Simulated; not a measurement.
A set of related cells and their density of states at the Fermi level.

Cell A: Ta (bcc, Im-3m), 1 atom in the cell, k-point mesh 26×26×26 on the run's own vectors.
```yaml
crystal:
  lattice:
    - [-1.65302, 1.65302, 1.65302]
    - [1.65302, -1.65302, 1.65302]
    - [1.65302, 1.65302, -1.65302]
  atoms:
    - { symbol: Ta, position: [0.00000, 0.00000, 0.00000] }
```

Cell B: Ta (P-42₁m), 30 atoms in the cell; this is a cell whose start was taken from, or built on, an entry of a structure database, and that this text hasn't matched to a measured one, k-point mesh 9×5×5 on the run's own vectors.
```xyz
30
Lattice="0.0000 0.0000 5.3067 10.2085 0.0000 0.0000 0.0000 10.2085 0.0000" Properties=species:S:1:pos:R:3 pbc="T T T"
Ta     0.0000     5.1043     1.3195
Ta     5.1043     0.0000     3.9872
Ta     9.5224     7.7677     1.3203
Ta     7.7677     0.6861     3.9864
Ta     0.6861     2.4408     1.3203
Ta     2.4408     9.5224     3.9864
Ta     4.4181     7.5451     3.9864
Ta     2.6634     4.4181     1.3203
Ta     5.7904     2.6634     3.9864
Ta     7.5451     5.7904     1.3203
Ta     8.8985     0.3538     1.3330
Ta     0.3538     1.3100     3.9736
Ta     1.3100     9.8547     1.3330
Ta     9.8547     8.8985     3.9736
Ta     3.7942     4.7504     3.9736
Ta     5.4581     3.7942     1.3330
Ta     6.4143     5.4581     3.9736
Ta     4.7504     6.4143     1.3330
Ta     9.1372     6.1755     3.9710
Ta     6.1755     1.0713     1.3357
Ta     1.0713     4.0330     3.9710
Ta     4.0330     9.1372     1.3357
Ta     6.9539     8.3589     0.0059
Ta     8.3589     3.2546     5.3007
Ta     3.2546     1.8496     0.0059
Ta     1.8496     6.9539     5.3007
Ta     8.3585     3.2542     2.6563
Ta     3.2542     1.8500     2.6504
Ta     1.8500     6.9543     2.6563
Ta     6.9543     8.3585     2.6504
```

Plane-wave PAW calculations with the program, its default PAW set, cutoff 500 eV. The structures are at rest with r2SCAN. Neutral cells; Fermi-Dirac smearing of at most 0.10 eV in the solids, energies taken to zero width. Larger cells are relaxed on a coarser mesh till forces fall under 0.03 eV/Å, which some starts already meet. No structure search was made; lower ones may exist. Spin-orbit coupling is left out. A dispersion term ran beside these levels; it doesn't touch the electrons. Both spins, broadened by a Gaussian of 0.2 eV on the run's mesh.

Question: Predict the density of states at the Fermi level (states/eV per atom) of each cell with r2SCAN.

Answer: 
| cell | r2SCAN |
|---|---|
| A | 1.3 |
| B | 0.75 |

With r2SCAN the value of A exceeds that of B by about 0.5 states/eV per atom.
